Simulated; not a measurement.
# A computed series for NiSi: pressure series

Base system: NiSi (space group P2_13, No. 198; a = 4.468 Å; non-magnetic; a cell from a computed database, its experimental status unchecked).

Cell and atoms are relaxed at each pressure.

The values are results of PBEsol, PAW, 420 eV (without spin-orbit coupling), not measurements.

Notes on the quantities. enthalpy: H = E + PV relative to the base's energy.

| case | lattice parameter a | enthalpy |
|---|---|---|
| base | 4.468 Å | – |
| pressure −2 GPa | 4.483 Å | -0.14 eV/atom |
| pressure −1 GPa | 4.476 Å | -0.07 eV/atom |
| pressure 0.3 GPa | 4.466 Å | +0.02 eV/atom |
| pressure 0.7 GPa | 4.463 Å | +0.05 eV/atom |
| pressure 1.5 GPa | 4.457 Å | +0.10 eV/atom |
| pressure 3 GPa | 4.446 Å | +0.21 eV/atom |
| pressure 5 GPa | 4.433 Å | +0.34 eV/atom |
| pressure 7.5 GPa | 4.417 Å | +0.51 eV/atom |
| pressure 10 GPa | 4.401 Å | +0.68 eV/atom |

Load acts through the strain it causes; cell and atoms are relaxed under it. Whether these cells are dynamically stable was not tested. No other phases were tried under pressure. Starting moments died away, wholly or in part, for the base; another magnetic solution may exist. The final runs are not spin-polarised.
